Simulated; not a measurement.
Ag on the (0001) surface of 4H silicon carbide (H on every top atom; a constructed slab, bottom: 1 H on 1 bottom sites), one in a cell of 33 Å², started at the site 'top H'

Computed with PBE (plane waves to 420 eV, PAW).

Slab: 41 atoms, 10.8 Å thick at the start with caps and adatoms under the adsorbate (thin: gaps and levels are the slab's own); k 4x4x1, smearing 0.01 eV, dipole-corrected; 20 atoms held, the rest relaxed; start symmetry kept, larger cells not searched; spin-polarised, ending with about 1.0 μB a cell; orders that need a larger cell were not tried, no spin-orbit, no U, no dispersion correction. At the end its nearest atom is H, but farther off than in an Ag–H bond: the Ag is only weakly held and keeps the moment of a free atom. In PBE it is, or lies within 0.03 eV of, the lowest of the starts that converged.

```yaml
adsorption energy against an atom of fcc Ag: 234 kJ/mol
change_of_the_step_from_the_bottom_to_the_top_vacuum_level_against_the_clean_slab: 0.59 eV
energy_released_by_relaxation: 0.10 eV
height of the binding atom over the mean of the host atoms within 0.3 Å of the top one: 210.3 pm
magnetic_moment_of_the_cell: 1.00 μB
nearest_host_atoms_of_the_binding_atom: H at 2.08 Å, Si at 3.63 Å, H at 3.75 Å
largest_move_of_a_host_atom: 0.03 Å
cost: roughly 6 core-minutes
```

A negative adsorption energy means that the adsorbate is more stable on the surface than in its reference.
